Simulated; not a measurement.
Abridged output:

```
Relaxation: its limit of steps is 50 (relax.max_steps)
Pseudopotential: K, paw, valence charge 9
Pseudopotential: Br, paw, valence charge 7
Crystal: 2 atoms, lattice volume = 70.221 Å³
Basis set: ecut = 420 eV, 1379 PW (Γ), exchange–correlation on 64×64×64 points (8 copies of the dense FFT grid, shifted against one another)
Bands: 12, of which v1, the nominal top of the filled ones, is band 8 counted from 1 (7 counted from 0)
Symmetry: 8 space group operations
k-points: 125 of 729
Functional: x = pbesol(κ = 0.804, μ = 0.12345679012345678), c = pbesol(β = 0.046)
SCF iter   1: F=—  HF=-4255.985207 eV  |F-HF|=—  |Δ(HF+E_count)|=         —  Δρ=1.99e-3  dr2=2.80e-3  ethr=1.77e-3  ⟨swp⟩=6.6  Hψ=10061  notcnv=0
SCF iter   2: F=—  HF=-4255.984080 eV  |F-HF|=—  |Δ(HF+E_count)|=   1.13e-3  Δρ=7.98e-4  dr2=2.90e-4  ethr=1.75e-5  ⟨swp⟩=2.5  Hψ=3715  notcnv=0
SCF 1 converged in 8 iterations: F = -4255.984069 eV  dr2 = 1.33e-11
relax step   1: F+E_penalty+E_count = -4255.98406867 eV  Δ(F+E_penalty+E_count) = +0.000e0 eV  max|allowed force component| = 5.547e-32 eV/Å  Δτ_max = 0.0000 Å  (8 SCF iters, accepted)
SCF converged after 8 iterations
Free energy (F): -4255.984069 eV
Internal energy: -4255.984069 eV  (E = F + TS)
E sigma→0 (E₀):  -4255.984069 eV
Fermi energy:    3.388957 eV
--- Forces (eV/Å), atoms counted from 1 ---
  atom   1  K      0.00000000    -0.00000000     0.00000000
  atom   2  Br     0.00000000    -0.00000000     0.00000000
--- Stress (GPa, compression-positive) ---
        0.009511      -0.057256      -0.000000
       -0.057256       0.009511       0.000000
       -0.000000       0.000000       0.008719
  P = ⅓ Tr σ = 0.0092 GPa (0.092 kbar)
--- Relaxed structure (1 steps of the walk, 1 accepted, 0 SCFs on fresh bases) ---
  atoms:
    - { symbol: K, position: [0.0, 0.0, 0.0] }
    - { symbol: Br, position: [0.5, 0.5, 0.5] }
```

Question: What was computed, and what are the main results?

Answer: KBr, 2 atoms in the cell, with plane-wave PAW DFT at the PBEsol level (420 eV), without spin-orbit coupling. The last SCF converged to F = -4255.984069 eV, or -2127.9920 eV per atom, at a pressure of 0.01 GPa. The total energy compares only with runs of the same code, potentials and settings.

The cells carry an imposed strain or load. No phonon test of stability was made. The cell was made from KBr in the rock salt structure (space group Fm-3m, No. 225) by this change: tensor shear ε_xy = +0.57 %.

Keys are those of the program.
